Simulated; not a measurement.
Start of a relaxation of BP 10H (hcchhhchhc) (a stacking that need not occur in nature):

```yaml
crystal:
  lattice:
    - [3.21624, 0.00000, 0.00000]
    - [-1.60812, 2.78535, 0.00000]
    - [0.00000, 0.00000, 26.26053]
  atoms:
    - { symbol: B, position: [0.00000, 0.00000, 0.00000] }
    - { symbol: P, position: [0.00000, 0.00000, 0.07500] }
    - { symbol: B, position: [0.66667, 0.33333, 0.10000] }
    - { symbol: P, position: [0.66667, 0.33333, 0.17500] }
    - { symbol: B, position: [0.33333, 0.66667, 0.20000] }
    - { symbol: P, position: [0.33333, 0.66667, 0.27500] }
    - { symbol: B, position: [0.00000, 0.00000, 0.30000] }
    - { symbol: P, position: [0.00000, 0.00000, 0.37500] }
    - { symbol: B, position: [0.33333, 0.66667, 0.40000] }
    - { symbol: P, position: [0.33333, 0.66667, 0.47500] }
    - { symbol: B, position: [0.00000, 0.00000, 0.50000] }
    - { symbol: P, position: [0.00000, 0.00000, 0.57500] }
    - { symbol: B, position: [0.33333, 0.66667, 0.60000] }
    - { symbol: P, position: [0.33333, 0.66667, 0.67500] }
    - { symbol: B, position: [0.66667, 0.33333, 0.70000] }
    - { symbol: P, position: [0.66667, 0.33333, 0.77500] }
    - { symbol: B, position: [0.33333, 0.66667, 0.80000] }
    - { symbol: P, position: [0.33333, 0.66667, 0.87500] }
    - { symbol: B, position: [0.66667, 0.33333, 0.90000] }
    - { symbol: P, position: [0.66667, 0.33333, 0.97500] }
```

Computed with PBE (plane waves to 420 eV, PAW). Spin–orbit coupling is left out. Its k-point mesh 9×9×2, Fermi–Dirac width 0.01 eV.

Held fixed: nothing of the cell; free forces relaxed under 0.01 eV/Å.

**Question.** What does it relax into, and how much energy is released?

**Answer.** The energy falls by 0.026 eV, and the end has space group P3m1, which the start had and the run cannot lower.

```yaml
crystal:
  lattice:
    - [3.20592, 0.00000, 0.00000]
    - [-1.60296, 2.77640, 0.00000]
    - [0.00000, 0.00000, 26.41458]
  atoms:
    - { symbol: B, position: [0.00000, 0.00000, 0.99997] }
    - { symbol: P, position: [0.00000, 0.00000, 0.07533] }
    - { symbol: B, position: [0.66667, 0.33333, 0.10040] }
    - { symbol: P, position: [0.66667, 0.33333, 0.17484] }
    - { symbol: B, position: [0.33333, 0.66667, 0.19975] }
    - { symbol: P, position: [0.33333, 0.66667, 0.27423] }
    - { symbol: B, position: [0.00000, 0.00000, 0.29922] }
    - { symbol: P, position: [0.00000, 0.00000, 0.37452] }
    - { symbol: B, position: [0.33333, 0.66667, 0.39972] }
    - { symbol: P, position: [0.33333, 0.66667, 0.47490] }
    - { symbol: B, position: [0.00000, 0.00000, 0.50009] }
    - { symbol: P, position: [0.00000, 0.00000, 0.57533] }
    - { symbol: B, position: [0.33333, 0.66667, 0.60044] }
    - { symbol: P, position: [0.33333, 0.66667, 0.67484] }
    - { symbol: B, position: [0.66667, 0.33333, 0.69983] }
    - { symbol: P, position: [0.66667, 0.33333, 0.77512] }
    - { symbol: B, position: [0.33333, 0.66667, 0.80029] }
    - { symbol: P, position: [0.33333, 0.66667, 0.87552] }
    - { symbol: B, position: [0.66667, 0.33333, 0.90063] }
    - { symbol: P, position: [0.66667, 0.33333, 0.97503] }
```
